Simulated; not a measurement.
Consider a periodic stack without vacuum, rock-salt YP (0 0 1) on germanium (0 0 1) (film strained to the substrate, started from cuts of the bulks and a machine-learned relaxation): substrate slab Ge12, film P4Y4, surface cells [[1, 0], [1, 1]] and [[1, 0], [1, 1]], film strained by +1.6 and +1.6 %, outermost planes Ge/Ge and PY/PY as cut, which need not be the usual terminations and can put a slab off its formula. Its start:

```
YGe3P
1.0
    4.07294     0.00000     0.00829
    0.00000     4.07294     0.00581
    1.75662    -0.29773    28.52448
Ge P Y
12 4 4
Direct
  0.99050   0.99078   0.08585
  0.51662   0.99008   0.03678
  0.42198   0.51478   0.18674
  0.94572   0.49531   0.13597
  0.87928   0.02500   0.28812
  0.40156   0.01922   0.23748
  0.33703   0.53285   0.38936
  0.85943   0.52831   0.33867
  0.79454   0.02195   0.49130
  0.31703   0.03509   0.44025
  0.25396   0.49679   0.59014
  0.77560   0.52275   0.54157
  0.68104   0.74229   0.76338
  0.22279   0.25438   0.66577
  0.57664   0.75857   0.96011
  0.13432   0.24677   0.86303
  0.18113   0.24173   0.76373
  0.72276   0.76057   0.66526
  0.07462   0.26481   0.96162
  0.63520   0.74697   0.86264
```

The start was prepared with a machine-learned potential, and the result is one local minimum, with the in-plane cell held and forces under 0.04 eV/Å; the film can end far from its bulk form.

Level of theory: PBE (plane waves to 420 eV, PAW). Scalar-relativistic, without spin–orbit coupling; the runs are not spin-polarised; PBE gaps are too small against experiment. Its k-point mesh 8×8×1, Fermi–Dirac width 0.05 eV.

Task: Predict the relaxed interface.

Result: 
| Item | Result |
|---|---|
| interface area | 16.6 Å² |
| period | 28.34 Å |
| gaps between the outermost planes at the two interfaces | 2.13 and 2.13 Å |
| Ge–Y contacts across the interfaces within 1.22 times the sum of covalent radii | 4, mean 3.11 Å |
| Ge–P contacts across the interfaces within 1.22 times the sum of covalent radii | 2, mean 2.43 Å |
